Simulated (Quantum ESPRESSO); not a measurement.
**Worked example: self-consistent single point of ZnSnO₃ (R3c, 10 atoms in the cell) in Quantum ESPRESSO**

Level of theory: PBE, PSlibrary PAW (PBE) pseudopotentials (plane waves; Quantum ESPRESSO).

This input was run:

```fortran
&control
 calculation = 'scf'
 prefix = 'pwscf'
 outdir = './work'
 pseudo_dir = './'
 verbosity = 'high'
 tprnfor = .true.
 tstress = .true.
/
&system
 ibrav = 0
 nat = 10
 ntyp = 3
 ecutwfc = 55
 ecutrho = 330
 occupations = 'smearing'
 smearing = 'fd'
 degauss = 0.00147
/
&electrons
 conv_thr = 1.0d-9
/
ATOMIC_SPECIES
Zn    65.3800  Zn.pbe-dn-kjpaw_psl.1.0.0.UPF
Sn   118.7100  Sn.pbe-dn-kjpaw_psl.1.0.0.UPF
O     15.9990  O.pbe-n-kjpaw_psl.0.1.UPF
ATOMIC_POSITIONS angstrom
Zn    0.0000000000    0.0000000000    4.0407392274
Zn    0.0000000000    0.0000000000   11.1529637274
Sn    0.0000000000    0.0000000000    0.0261729862
Sn    0.0000000000    0.0000000000    7.1383974862
O     1.8191956464   -0.1677819409    8.1206431044
O    -0.7642944001    1.6593606147    8.1206431044
O    -1.0549012463   -1.4915786738    8.1206431044
O    -1.6205438482    0.0530902717    5.7499016044
O     0.8562494480    1.3768870046    5.7499016044
O     0.7642944001   -1.4299772763    5.7499016044
K_POINTS automatic
5 5 5  0 0 0
CELL_PARAMETERS angstrom
   2.6754450944     1.5446689455     4.7414830000
  -2.6754450944     1.5446689455     4.7414830000
   0.0000000000    -3.0893378909     4.7414830000
```

Output, abridged:

```
     file Zn.pbe-dn-kjpaw_psl.1.0.0.UPF: wavefunction(s)  4S 3D renormalized
     file Sn.pbe-dn-kjpaw_psl.1.0.0.UPF: wavefunction(s)  5S 5P 4D renormalized
     file O.pbe-n-kjpaw_psl.0.1.UPF: wavefunction(s)  2P renormalized
     Message from routine setup:
     using ibrav=0 with symmetry is DISCOURAGED, use correct ibrav instead
     G-vector sticks info
     --------------------
     sticks:   dense  smooth     PW     G-vecs:    dense   smooth      PW
     Sum        2487    1671    483                80295    43681    6857

     bravais-lattice index     =            0
     lattice parameter (alat)  =      10.6942  a.u.
     unit-cell volume          =     793.4024 (a.u.)^3
     number of atoms/cell      =           10
     number of atomic types    =            3
     number of electrons       =        88.00
     number of Kohn-Sham states=           53
     kinetic-energy cutoff     =      55.0000  Ry
     charge density cutoff     =     330.0000  Ry
     scf convergence threshold =      1.0E-09
     mixing beta               =       0.7000
     number of iterations used =            8  plain     mixing
     Exchange-correlation= SLA  PW   PBX  PBC
                           (   1   4   3   4   0   0   0)

     crystal axes: (cart. coord. in units of alat)
               a(1) = (   0.472767   0.272952   0.837848 )
               a(2) = (  -0.472767   0.272952   0.837848 )
               a(3) = (   0.000000  -0.545904   0.837848 )

     reciprocal axes: (cart. coord. in units 2 pi/alat)
               b(1) = (  1.057604  0.610608  0.397845 )
               b(2) = ( -1.057604  0.610608  0.397845 )
               b(3) = (  0.000000 -1.221216  0.397845 )

     ./Zn.pbe-dn-kjpaw_psl.1.0.0.UPF
     Pseudo is Projector augmented-wave + core cor, Zval = 12.0
     Shape of augmentation charge: PSQ
     Using radial grid of 1201 points,  6 beta functions with:
     Q(r) pseudized with 0 coefficients

   [... lines left out ...]
         3        Sn     tau(   3) = (  0.0018400  0.0018400  0.0018400  )
         4        Sn     tau(   4) = (  0.5018400  0.5018400  0.5018400  )
         5        O      tau(   5) = (  0.8927700  0.2128100  0.6071000  )
         6        O      tau(   6) = (  0.6071000  0.8927700  0.2128100  )
         7        O      tau(   7) = (  0.2128100  0.6071000  0.8927700  )
         8        O      tau(   8) = (  0.1071000  0.7128100  0.3927700  )
         9        O      tau(   9) = (  0.7128100  0.3927700  0.1071000  )
        10        O      tau(  10) = (  0.3927700  0.1071000  0.7128100  )

     number of k points=    19  Fermi-Dirac smearing, width (Ry)=  0.0015
                       cart. coord. in units 2pi/alat
        k(    1) = (   0.0000000   0.0000000   0.0000000), wk =   0.0160000
        k(    2) = (   0.0000000  -0.2442432   0.0795690), wk =   0.0960000
        k(    3) = (   0.0000000  -0.4884863   0.1591379), wk =   0.0960000
   [... 16 lines left out ...]

     Dense  grid:    80295 G-vectors     FFT dimensions: (  64,  64,  64)

     Smooth grid:    43681 G-vectors     FFT dimensions: (  54,  54,  54)

     Initial potential from superposition of free atoms

     starting charge      87.9902, renormalised to      88.0000
     Self-consistent Calculation

     iteration #  1     ecut=    55.00 Ry     beta= 0.70
     Davidson diagonalization with overlap

---- Real-time Memory Report at c_bands before calling an iterative solver
           313 MiB given to the printing process from OS
           160 MiB allocation reported by mallinfo(arena+hblkhd)
------------------
     ethr =  1.00E-02,  avg # of iterations =  2.7

     total energy              =   -1620.62775283 Ry
     estimated scf accuracy    <       2.27111318 Ry

     iteration #  2     ecut=    55.00 Ry     beta= 0.70
     Davidson diagonalization with overlap

---- Real-time Memory Report at c_bands before calling an iterative solver
           425 MiB given to the printing process from OS
           192 MiB allocation reported by mallinfo(arena+hblkhd)
------------------
     ethr =  2.58E-03,  avg # of iterations =  3.4

     total energy              =   -1621.23090108 Ry
     estimated scf accuracy    <       2.81568618 Ry

     iteration #  3     ecut=    55.00 Ry     beta= 0.70
   [... lines left out ...]
------------------
     ethr =  2.58E-03,  avg # of iterations =  2.0

     total energy              =   -1621.75352673 Ry
     estimated scf accuracy    <       0.02241091 Ry

   [... 6 blocks of this kind left out ...]

     iteration # 10     ecut=    55.00 Ry     beta= 0.70
     Davidson diagonalization with overlap

---- Real-time Memory Report at c_bands before calling an iterative solver
           440 MiB given to the printing process from OS
           202 MiB allocation reported by mallinfo(arena+hblkhd)
------------------
     ethr =  8.10E-11,  avg # of iterations =  2.0

     total energy              =   -1621.77148649 Ry
     estimated scf accuracy    <          3.3E-09 Ry

     iteration # 11     ecut=    55.00 Ry     beta= 0.70
     Davidson diagonalization with overlap

---- Real-time Memory Report at c_bands before calling an iterative solver
           441 MiB given to the printing process from OS
           202 MiB allocation reported by mallinfo(arena+hblkhd)
------------------
     ethr =  3.79E-12,  avg # of iterations =  3.6
     End of self-consistent calculation

          k = 0.0000 0.0000 0.0000 (  5445 PWs)   bands (ev):

   -12.0085 -12.0085 -11.4684 -11.4684 -11.3847 -11.3558 -11.3558 -11.3150
   -11.2940 -11.2940  -9.6559  -8.0419  -8.0228  -8.0228  -6.8049  -6.8049
     0.5887   3.2343   3.2343   3.9358   3.9388   3.9388   4.0340   4.5018
     4.5018   4.5348   4.5696   4.5696   4.7935   4.8466   4.8466   5.3805
     5.7094   5.8825   5.8825   7.5185   7.5185   7.9121   7.9121   8.1593
     8.1650   8.1650   8.6702   8.6702   9.7038  14.2051  14.6013  15.9964
    16.8531  16.8531  17.2659  18.2238  19.2780

     occupation numbers
     1.0000   1.0000   1.0000   1.0000   1.0000   1.0000   1.0000   1.0000
     1.0000   1.0000   1.0000   1.0000   1.0000   1.0000   1.0000   1.0000
     1.0000   1.0000   1.0000   1.0000   1.0000   1.0000   1.0000   1.0000
     1.0000   1.0000   1.0000   1.0000   1.0000   1.0000   1.0000   1.0000
     1.0000   1.0000   1.0000   1.0000   1.0000   1.0000   1.0000   1.0000
     1.0000   1.0000   1.0000   1.0000   0.0000   0.0000   0.0000   0.0000
     0.0000   0.0000   0.0000   0.0000   0.0000

          k = 0.0000-0.2442 0.0796 (  5467 PWs)   bands (ev):

   -11.9679 -11.9673 -11.5392 -11.5329 -11.3688 -11.3504 -11.3478 -11.3192
   -11.3016 -11.3003  -9.5130  -8.1905  -7.9242  -7.9116  -6.9550  -6.9177
     0.7975   2.8072   3.3721   3.8634   3.8895   4.0104   4.0202   4.2918
     4.3224   4.5179   4.6311   4.6446   4.8266   5.0395   5.1825   5.6228
     5.9172   6.2289   6.4377   6.7201   7.2981   7.3465   7.7777   7.9123
     8.1440   8.2657   8.4948   8.6054  10.8074  14.3806  14.4339  15.6016
    16.4189  17.1099  17.7888  18.0656  19.0822

     occupation numbers
     1.0000   1.0000   1.0000   1.0000   1.0000   1.0000   1.0000   1.0000
     1.0000   1.0000   1.0000   1.0000   1.0000   1.0000   1.0000   1.0000
     1.0000   1.0000   1.0000   1.0000   1.0000   1.0000   1.0000   1.0000
     1.0000   1.0000   1.0000   1.0000   1.0000   1.0000   1.0000   1.0000
     1.0000   1.0000   1.0000   1.0000   1.0000   1.0000   1.0000   1.0000
   [... lines left out ...]
     the Fermi energy is     9.0809 ev
!    total energy              =   -1621.77148649 Ry
   [... lines left out ...]
      -> PAW xc energy PS      =     231.39583811 Ry
      -> total E_H with PAW    =     215.09851228 Ry
      -> total E_XC with PAW   =   -1049.36156309 Ry

     convergence has been achieved in  11 iterations

     Forces acting on atoms (cartesian axes, Ry/au):

     atom    1 type  1   force =     0.00000000    0.00000000   -0.00171596
     atom    2 type  1   force =     0.00000000   -0.00000000   -0.00171596
     atom    3 type  2   force =     0.00000000    0.00000000    0.00108352
     atom    4 type  2   force =     0.00000000   -0.00000000    0.00108352
     atom    5 type  3   force =     0.00226772    0.00265942    0.00021081
     atom    6 type  3   force =    -0.00343698    0.00063419    0.00021081
     atom    7 type  3   force =     0.00116926   -0.00329361    0.00021081
     atom    8 type  3   force =    -0.00116926   -0.00329361    0.00021081
     atom    9 type  3   force =    -0.00226772    0.00265942    0.00021081
     atom   10 type  3   force =     0.00343698    0.00063419    0.00021081

     Total force =     0.009044     Total SCF correction =     0.000003

          total   stress  (Ry/bohr**3)                   (kbar)     P=      -11.81
  -0.00008632   0.00000000  -0.00000000          -12.70        0.00       -0.00
   0.00000000  -0.00008632   0.00000000            0.00      -12.70        0.00
   0.00000000   0.00000000  -0.00006826            0.00        0.00      -10.04

   JOB DONE.
```

The run converged in 11 iterations.

The starting cell comes from a database of computed structures (which also holds hypothetical and non-ambient phases and stackings), without a prior relaxation at this level.

Cost on one core of a shared machine: roughly 3 min.
